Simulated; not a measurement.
## Point defect F on the O site (F_O) in beta Ga2O3

Computed with PBE, PAW (plane waves to 420 eV). The supercell holds 120 host sites (1×3×2 repeats of a cell of 20 atoms), with a 2×2×2 shifted k-point sampling for the final energies. Site at the start: the O(1) site. Energies of charged states are corrected for periodic images (point charge plus alignment at distant sites). Dielectric constants: PBE linear response of the host. Host gap at this level: 2.01 eV. Finite-size and sampling errors can reach tenths of an eV here. PBE underestimates the host's gap, which shifts levels and can delocalise carriers. Spin–orbit coupling is left out. Each state is the lowest found from its start.

Charges with a result: +1, 0, −1. Others weren't obtained, and one of them could lie lower, also by skipping a charge.

| charge | moment (μB) | point group | largest move off a lattice site (Å) | image correction with alignment (eV) |
|---|---|---|---|---|
| +1 | not spin-polarised | Cs | 0.20 | 0.14 |
| 0* | quenched | Cs | 0.20 | – |
| −1* | not spin-polarised | Cs | 0.20 | – |

* At this level the carrier isn't localised at the defect: at charge 0 electrons occupy the conduction band; at charge −1 electrons occupy the conduction band. Such a state is shallow or no state of the defect, and this cell gives it no level.

Point groups are those of the whole cell at tolerances of 0.03 and 0.1 Å ("near" where only the looser one holds); none is given for unsettled states.

Starting moments that weren't kept: charge 0 began with 1 μB and ended with 0.0.

Not the lowest form: the same atoms on another site or from another start ended lower, by 0.35 eV at charge +1.

Flagged in the runs: a doubtful potential alignment, a host whose relaxation on this sampling wasn't shown to rest, a strain field that reaches the edge of the cell.
